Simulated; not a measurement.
MgI2: strain along the normal

MgI2 (1T layered, P-3m1, 33.544 Å³/atom at rest, c along z) under an equal strain ε in the (0001) plane with the normal axis free, as in a coherent film. PBE-D3(BJ) in a plane-wave DFT program (PAW, default set), 420 eV, 9×9×5 Γ-centred mesh, Fermi-Dirac smearing 0.05 eV; ions are relaxed within the symmetry of each cell.

Here s stands for strain and y for normal strain.

| strain (%) | normal strain (%) |
|---|---|
| -3.00 | ? |
| -1.50 | 0.81 |
| -1.00 | 0.52 |
| -0.50 | 0.26 |
| 0.00 | 0.00 |
| 0.50 | -0.27 |
| 1.00 | -0.56 |
| 1.50 | -0.84 |

The 7 complete rows are fitted with a straight line, y against s. Means: s 0, y -0.011. About the means, the sum of products is -3.8200 and the sum of squares of s is 7.0000; the slope is their ratio. Least squares gives y = -0.011 - 0.5457·s. Residuals (row less fit): 0.002, -0.015, -0.002, 0.011, 0.014, -0.003, -0.010; standard error 0.011 (degrees of freedom: 5). The slope, -0.55, is the elastic response of the normal axis, −2C13/C33.

Question: What does the fit predict for y at s = -3.00, and how far is the calculated value from it?

Answer: y = -0.011 - 0.5457 × (-3.0) = 1.626%. The calculation gives 1.60%, 0.026% below the prediction (1.1 % of the range of y in the table). The row lies outside the fitted rows, so this is an extrapolation. From the scatter of the fitted rows alone, a prediction at this place has a standard error of 0.018%, so the miss is 1.4 times that.

A miss of this size is close to the scatter of the relaxed heights, so by itself it is no clear sign of curvature. Rows are the converged runs of the series near zero and its far end; series whose fitted rows scatter by over a few per cent of the range, as at a crossing or softening among them, aren't shown in this form. Most that stay on the fit to the last digits aren't either.
